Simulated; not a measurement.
```
CELL_PARAMETERS angstrom
     -0.00011     4.12298     4.12298
      4.12287     0.00000     4.12287
      4.12298     4.12298    -0.00011
ATOMIC_POSITIONS crystal
  Al 0.00000 0.00000 0.00000
  Al 0.00000 0.00000 0.50000
  Ga 0.00000 0.50000 0.00000
  Al 0.00000 0.50000 0.50000
  Al 0.50000 0.00000 0.00000
  Al 0.50000 0.00000 0.50000
  Al 0.50000 0.50000 0.00000
  Ga 0.50000 0.50000 0.50000
  N  0.25353 0.24647 0.25353
  N  0.25000 0.24236 0.75000
  N  0.24647 0.75353 0.24647
  N  0.25000 0.75764 0.75000
  N  0.75000 0.24236 0.25000
  N  0.75353 0.24647 0.75353
  N  0.75000 0.75764 0.25000
  N  0.74647 0.75353 0.74647
```

Method: PBE (plane waves to 420 eV, PAW). No spin–orbit coupling; PBE gaps are too small against experiment. Its k-point mesh 4×4×4, Fermi–Dirac width 0.01 eV.

Give the composition and order of this alloy cell, and its volume, bond lengths and gap.

A 16-atom cell of (Al,Ga)N started in the rock salt structure, site fractions Al 0.750, Ga 0.250, short-range order -0.11 among the nearest mixed sites of the first mixed sublattice (0 is random, a negative value favours unlike neighbours), space group Cmmm at the end, an ordered arrangement that its symmetry holds.
```
Property                                                                                        Result
--------------------------------------------------------  --------------------------------------------
volume per atom                                                                                8.76 Å³
Al–N bonds (within 1.22 times the sum of covalent radii)  2.052 Å on average, from 2.030 to 2.062 (36)
Ga–N bonds (within 1.22 times the sum of covalent radii)  2.092 Å on average, from 2.091 to 2.093 (12)
PBE gap over the mesh and listed points off it                                                 2.57 eV
```
